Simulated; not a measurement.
RbBr (Pm-3m, No. 221, 2 atoms in the cell; start mp-23303; a measured phase of this formula has another space group) was calculated with PBEsol (PAW).

Run with plane-wave cutoff 500 eV, 10×10×10 k mesh, Fermi–Dirac smearing 0.05 eV, scalar-relativistic PAW data made under PBE.

Cell (relaxed at this level):

```xyz
2
Lattice="4.0728 0.0000 0.0000 0.0000 4.0728 0.0000 0.0000 0.0000 4.0728" Properties=species:S:1:pos:R:3 pbc="T T T"
Rb     0.0000     0.0000     0.0000
Br     2.0364     2.0364     2.0364
```

Question: What does this level give for the band gap?

Answer: 
- band gap = 4.04 eV (on the SCF k mesh)

Note: the relaxation could not lower the start's symmetry, so the cell can be a saddle point above a distorted one.

Spin–orbit coupling is not included.

Static lattice: no zero-point or thermal effects.

Cost on a shared machine: roughly 19 core-seconds.

A start named mp-… is a Materials Project structure, which need not be a measured phase.
